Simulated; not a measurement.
Strongest site found for Cu on several surfaces, against an atom of fcc Cu.

Host crystals: beta Ga2O3, with a band gap; zinc-blende GaAs, with a band gap; monoclinic HfO2, with a band gap; tetragonal HfO2, with a band gap; cubic SrTiO3, with a band gap (PBE, scalar-relativistic without spin-orbit coupling).

These are PBE (plane waves to 420 eV, PAW) values and carry that method's errors.

Counted are starts at which the adsorbate stayed whole and on top. Thin slabs; no dispersion, zero-point or thermal terms; positive values mean that Cu is less stable on the surface than in bulk fcc Cu, not that a free Cu atom wouldn't bind. Coverage differs between rows, and in the smallest cells neighbouring Cu atoms are close enough to interact. A star marks a polymorph or high-symmetry phase that is not the 0 K ground state.

| surface, area an adsorbate | bonded to | E_ads (eV) | shortest bond to the host (Å) |
|---|---|---|---|
| beta Ga2O3 (100) (Ga + 2 O on top), 18 Å² | Ga + O | ? | 2.05 |
| monoclinic HfO2 (100) (2 O on top), 28 Å² | 4 Hf + O | 2.05 | ? |
| cubic SrTiO3* (100) (2 O + Ti on top), 15 Å² | 2 O + Sr + 4 Ti | ? | 2.09 |
| zinc-blende GaAs (110) (As + Ga on top), 47 Å² | 3 As + Ga | 1.34 | 2.49 |
| tetragonal HfO2* (101) (O on top), 23 Å² | 2 Hf + O | ? | ? |

Some entries are withheld; supply them.


- beta Ga2O3 (100) (Ga + 2 O on top), 18 Å², E_ads (eV): 2.17
- monoclinic HfO2 (100) (2 O on top), 28 Å², shortest bond to the host (Å): 1.91
- cubic SrTiO3* (100) (2 O + Ti on top), 15 Å², E_ads (eV): 2.14
- tetragonal HfO2* (101) (O on top), 23 Å², E_ads (eV): 2.27
- tetragonal HfO2* (101) (O on top), 23 Å², shortest bond to the host (Å): 1.95
